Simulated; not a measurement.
Output of an unnamed-code run (abridged):

```
WARN the atoms were moved onto the symmetric positions of the space group found under crystal.symmetry.tolerance 1.0e-5 (fractional …
WARN dft: RAYON_NUM_THREADS=1 ignored (pool sized by the plan → 1); use --threads N
Pseudopotentials: kind: paw
Pseudopotential: Na, paw, valence charge 9
Pseudopotential: Nb, paw, valence charge 13
Pseudopotential: Se, paw, valence charge 16
Crystal: 8 atoms, lattice volume = 155.422 Å³
Basis set: ecut = 420 eV, 3007 PW (Γ)
Bands: 65, of which v1, the nominal top of the filled ones, is band 54 counted from 1 (53 counted from 0)
Symmetry: 24 space group operations
Space group: P63/mmc (ITA 194), of the structure as read, at distance tolerance 5.4e-5 Å
k-points: 5 of 25
PAW frozen core: Na, regenerated for the run's functional, and the local potential with it
PAW frozen core: Nb, regenerated for the run's functional, and the local potential with it
PAW frozen core: Se, regenerated for the run's functional, and the local potential with it
Initial density: superposition of atomic densities (chi_scale 0.1, normalization cell, long waves kept (reshape's long-wave potential 0.13 eV rms))
Initial wavefunctions: pseudopotential atomic-orbital guess
Eigensolver: davidson
Functional: x = slater, c = lda
SCF iter   1: F=—  HF=-33361.999120 eV  |F-HF|=—  |Δ(HF+E_count)|=         —  Δρ=5.42e-2  dr2=3.97e0  ethr=3.10e-3  ⟨swp⟩=4.8  Hψ=1152  notcnv=0  defer=32
all-band conjugate gradients solve this SCF's bands
preconditioner: auto → Resta (q_TF=auto, 2.568 Å⁻¹)
SCF iter   2: F=—  HF=-33360.658259 eV  |F-HF|=—  |Δ(HF+E_count)|=    1.34e0  Δρ=2.58e-2  dr2=9.98e-1  ethr=3.10e-3  ⟨swp⟩=2.0  Hψ=530  notcnv=0  defer=21
SCF iter   3: F=—  HF=-33360.236200 eV  |F-HF|=—  |Δ(HF+E_count)|=   4.22e-1  Δρ=6.02e-3  dr2=7.38e-2  ethr=9.24e-4  ⟨swp⟩=2.2  Hψ=463  notcnv=0  defer=24
SCF iter   4: F=—  HF=-33360.210154 eV  |F-HF|=—  |Δ(HF+E_count)|=   2.60e-2  Δρ=1.88e-3  dr2=8.91e-3  ethr=6.83e-5  ⟨swp⟩=2.6  Hψ=584  notcnv=0  defer=42
SCF iter   5: F=—  HF=-33360.207893 eV  |F-HF|=—  |Δ(HF+E_count)|=   2.26e-3  Δρ=8.52e-4  dr2=1.16e-3  ethr=8.25e-6  ⟨swp⟩=2.0  Hψ=569  notcnv=0  defer=45
SCF iter   6: F=—  HF=-33360.207740 eV  |F-HF|=—  |Δ(HF+E_count)|=   1.53e-4  Δρ=1.38e-4  dr2=3.04e-5  ethr=1.07e-6  ⟨swp⟩=2.0  Hψ=544  notcnv=0  defer=40
SCF iter   7: F=—  HF=-33360.207755 eV  |F-HF|=—  |Δ(HF+E_count)|=   1.49e-5  Δρ=7.28e-5  dr2=2.24e-5  ethr=2.81e-8  ⟨swp⟩=2.0  Hψ=578  notcnv=0  defer=16
SCF iter   8: F=—  HF=-33360.207751 eV  |F-HF|=—  |Δ(HF+E_count)|=   3.67e-6  Δρ=2.28e-5  dr2=1.03e-6  ethr=2.07e-8  ⟨swp⟩=3.0  Hψ=559  notcnv=0  defer=16
SCF iter   9: F=-33360.207751 eV  HF=-33360.207751 eV  |F-HF|=2.18e-8  |Δ(HF+E_count)|=   4.47e-8  Δρ=4.13e-6  dr2=3.97e-8  ethr=9.26e-11  ⟨swp⟩=10.0  Hψ=1787  notcnv=0
SCF 1 converged in 9 iterations: F = -33360.207751 eV  dr2 = 3.97e-8
SCF converged after 9 iterations
Free energy (F): -33360.207751 eV
Harris-Foulkes:  -33360.207751 eV  (|F-HF|=2.18e-8)
Internal energy: -33360.207751 eV  (E = F + TS)
E sigma→0 (E₀):  -33360.207751 eV
Fermi energy:    11.199377 eV
--- Per-component energies (eV) ---
  E_band       = -2037.077567
  E_kinetic    = 1426.978091
  E_local      = -14688.514216  (includes V_loc(G=0)·N_el)
  E_nonlocal   = -645.582212
  E_hartree    = 6975.411724
  E_xc         = -746.603153
  E_vxc        = -864.738895  (∫ρ·V_xc dr)
  E_paw        = -14679.851364  (= ΣΔE_a)
  E_vpaw       = -1216.038649  (= ΣTr[D̂ρ^β])
  E_aug_tail   = -0.001381  (compensation charges beyond the density's cutoff)
  E_ewald      = -11012.047848
  E_core_change = 10.002607  (= ΣΔE_core)
  E_smearing   = -0.000000  (= −TS)
  E_closure    = 0.000000  (closes the sum)
  Σ components = -33360.207751   (vs F -33360.207751, Δ=0.00e0)
--- Forces (eV/Å), atoms counted from 1 ---
  atom   1  Na     0.00000000    -0.00000000    -0.00000000
  atom   2  Na     0.00000000     0.00000000     0.00000000
  atom   3  Nb     0.00000000     0.00000000     0.00000000
  atom   4  Nb     0.00000000     0.00000000     0.00000000
  atom   5  Se     0.00000000     0.00000000     0.00412098
  atom   6  Se     0.00000000    -0.00000000    -0.00412098
  atom   7  Se     0.00000000    -0.00000000     0.00412098
  atom   8  Se     0.00000000     0.00000000    -0.00412098
  max |Σ_I F_I| component: 2.08e-17 eV/Å
--- Stress (GPa, compression-positive) ---
       -1.111076       0.000000       0.000000
        0.000000      -1.111076       0.000000
        0.000000       0.000000       0.565655
  P = ⅓ Tr σ = -0.5522 GPa (-5.522 kbar)
  The stress holds the Pulay correction. Without it, at fixed plane waves, as pw.x and ABINIT print it: P = -0.5682 GPa
--- Band table (eV; the first three rows and the last of 5) ---
  k-point 0: bands = ["-44.1575", "-44.1575", "-40.9438", "-40.9438", "-37.0882", "-37.0882", "-37.0882", "-37.0882", "-37.0877", "-37.0877", "-37.0877", "-37.0877", "-37.0791", "-37.0791", "-37.0791", "-37.0791", "-37.0784", "-37.0784", "-37.0784", [...]
  k-point 1: bands = ["-44.1514", "-44.1514", "-40.9426", "-40.9426", "-37.0879", "-37.0879", "-37.0877", "-37.0877", "-37.0877", "-37.0877", "-37.0872", "-37.0872", "-37.0791", "-37.0791", "-37.0791", "-37.0791", "-37.0786", "-37.0786", "-37.0783", [...]
  k-point 2: bands = ["-44.1415", "-44.1415", "-40.9407", "-40.9407", "-37.0881", "-37.0881", "-37.0869", "-37.0869", "-37.0869", "-37.0868", "-37.0863", "-37.0863", "-37.0791", "-37.0790", "-37.0790", "-37.0790", "-37.0790", "-37.0789", "-37.0782", [...]
  k-point 4: bands = ["-44.1385", "-44.1385", "-40.9401", "-40.9401", "-37.0878", "-37.0878", "-37.0872", "-37.0872", "-37.0865", "-37.0865", "-37.0860", "-37.0860", "-37.0794", "-37.0794", "-37.0789", "-37.0788", "-37.0787", "-37.0786", "-37.0784", [...]
```

The structure:

```xyz
8
Lattice="3.5119 0.0000 0.0000 -1.7560 3.0414 0.0000 0.0000 0.0000 14.5508" Properties=species:S:1:pos:R:3 pbc="T T T"
Na     0.0000     0.0000     0.0000
Na     0.0000     0.0000     7.2754
Nb     0.0000     0.0000     3.6377
Nb     0.0000     0.0000    10.9131
Se     0.0000     2.0276     2.0201
Se     1.7560     1.0138    12.5307
Se     1.7560     1.0138     9.2955
Se     0.0000     2.0276     5.2553
```

Q: What input produced this log?

A: Other spellings and defaults could give the same log, and not every line can be read from it. The input that was run (DFT, LDA (PW92), plane waves, PAW files made with PBE):

Unnamed-code input:
```yaml
# NaNbSe2
crystal:
  lattice:
    - [3.51194600, 0.00000000, 0.00000000]
    - [-1.75597300, 3.04143500, 0.00000000]
    - [0.00000000, 0.00000000, 14.55078600]
  atoms:
    - { symbol: Na, position: [0.00000000, 0.00000000, 0.00000000] }
    - { symbol: Na, position: [0.00000000, 0.00000000, 0.50000000] }
    - { symbol: Nb, position: [0.00000000, 0.00000000, 0.25000000] }
    - { symbol: Nb, position: [0.00000000, 0.00000000, 0.75000000] }
    - { symbol: Se, position: [0.33333300, 0.66666700, 0.13883000] }
    - { symbol: Se, position: [0.66666700, 0.33333300, 0.86117000] }
    - { symbol: Se, position: [0.66666700, 0.33333300, 0.63883000] }
    - { symbol: Se, position: [0.33333300, 0.66666700, 0.36117000] }
basis:
  ecutwfc: 420.0 eV
kpoints:
  mp_grid: { grid: [5, 5, 1] }
hamiltonian:
  xc: lda
  pseudopotentials: { paw: { folder: ./paw }, kind: paw }
scf:
  occupations: { method: fixed }
output:
  forces: true
  eigenvalues: true
  stress: true
```

The starting cell comes from a database of computed structures (which also holds hypothetical and non-ambient phases and stackings), without a prior relaxation at this level. Its lattice was rescaled by a random factor within 2.5 % of one. The unnamed code's pressure includes its estimate of the finite-basis (Pulay) stress. Another mesh or the band path of this cell gives a smaller gap, so this value is not converged in the mesh.

The unnamed code is a first-principles code.
